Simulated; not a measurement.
Subject: the formation energy of MoN (rock salt, Fm-3m) from the elements. Reaction: Mo (bcc) + 1/2 N2 (gas) → MoN (rock salt). The sign is products less reactants. The value is per atom of the solid.

MoN (rock salt, Fm-3m), 2 atoms in the cell; this is a structure built by hand that this text hasn't matched to a measured one; metallic (partly filled levels) with PBE; spin state with PBE: run without spin, k-point mesh 14×14×14 on the run's own vectors.
```xyz
2
Lattice="0.0000 2.1679 2.1679 2.1679 0.0000 2.1679 2.1679 2.1679 0.0000" Properties=species:S:1:pos:R:3 pbc="T T T"
N      0.0000     0.0000     0.0000
Mo     2.1679     2.1679     2.1679
```

Mo (bcc, Im-3m), 1 atom in the cell; spin state with PBE: run without spin, k-point mesh 26×26×26 on the run's own vectors. Conventional cell: a = 3.1612 Å, b = 3.1612 Å, c = 3.1612 Å, α = 90.00°, β = 90.00°, γ = 90.00°.

An isolated N2 molecule (singlet) in a box of 11 × 11 × 13 Å.

All numbers come from an electronic-structure code, plane waves with PAW, its PAW set soft_1, cutoff 420 eV. The structures are at rest with PBE. Neutral cells; Fermi-Dirac smearing of at most 0.10 eV in the solids, energies taken to zero width. A dispersion term (D3(BJ), or D4 for r2SCAN) was computed beside these levels and is taken off wherever the name lacks it. No zero-point or thermal terms. No Hubbard U is applied.

Task: Estimate the value that PBE returns for this input.

Result: 0.00 eV/atom, for Mo (bcc) + 1/2 N2 (gas) → MoN (rock salt).
